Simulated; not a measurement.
## How the bulk modulus of TeO2 (P4₁2₁2, No. 92) moves with the method

No measured value is used here.

```csv
level (code),value (GPa),cell (Å³/atom)
LDA,56.8,13.83
PBEsol,42.7,14.57
r²SCAN,40.1,15.07
```

LDA, PBEsol, r²SCAN: the bulk modulus is −V dP/dV from two relaxed cells at ±2 % in volume. Each level is taken at its own relaxed cell. Cutoffs differ between the levels. The program's density-functional and Hartree–Fock values are scalar-relativistic unless marked +SOC, with PAW data made under PBE.

The program is an electronic-structure code.
